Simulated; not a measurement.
Base system: ZrSe$_{2}$ in the CdI2 type structure (space group P-3m1, No. 164; a = 3.6620 Å, c = 5.8415 Å; layered, stacked along the Cartesian z axis).

Calculations: PBEsol-D3(BJ) (plane waves to 420 eV, PAW, no spin-orbit coupling).

For the base:

The volume per atom comes out as 22.61 Å³.

One thing is altered: cell and atoms relaxed at a pressure of 9 GPa.

**Question.** Estimate the effect on the volume per atom.

**Answer.** The volume per atom drops by 2.816 Å³, from 22.61 Å³ to 19.80 Å³.

Load acts through the strain it causes; cell and atoms are relaxed under it. Stability against distortions was not tested. No other phases were tried under pressure. All final runs are without spin polarisation.

The program is a first-principles code.
